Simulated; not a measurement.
**What uniaxial strain ε_xx = +0.60 % does to ZnS**

The reference is ZnS in the wurtzite structure (space group P6_3mc, No. 186; a = 3.8453 Å, c = 6.3052 Å). Axes: x lies along a and z along c of the hexagonal cell.

It is then changed as follows: the cell is stretched by 0.60 % along x with no lateral relaxation; the atoms relax in the strained cell.

Computed with PBE, PAW, 420 eV (no spin-orbit coupling). k-mesh 10×10×5 (Γ-centred); smearing 0.05 eV (Fermi–Dirac).

The volume per atom increases by 0.121 Å³ to 20.31 Å³ and the shortest interatomic distance grows by 0.0037 Å, from 2.357 Å to 2.360 Å. The energy hardly moves and the pressure (mean of the normal stresses, compression positive) goes from zero to -0.41 GPa. The band gap falls by 0.03 eV (2.08 eV → 2.05 eV) and the gap character remains direct at Γ. The electron mass goes from 0.16 mₑ along c, 0.18 mₑ across (at Γ) to 0.16 mₑ along z, 0.18 mₑ across (at Γ) and the hole mass is 0.17 mₑ along y, 1.7 mₑ across (at Γ). The valence-band top at Γ (three highest levels, from the VBM) goes from 0.00, 0.00, -0.07 eV to 0.00, -0.02, -0.07 eV and the stress (xx, yy, zz, yz, xz, xy; compression positive) is (-0.69, -0.31, -0.22, 0.00, 0.00, 0.00) GPa.

Effective masses come from finite differences of ±0.01 Å⁻¹. No phonon test of stability was made. Labels are those of the standard path for the cell's own space group.
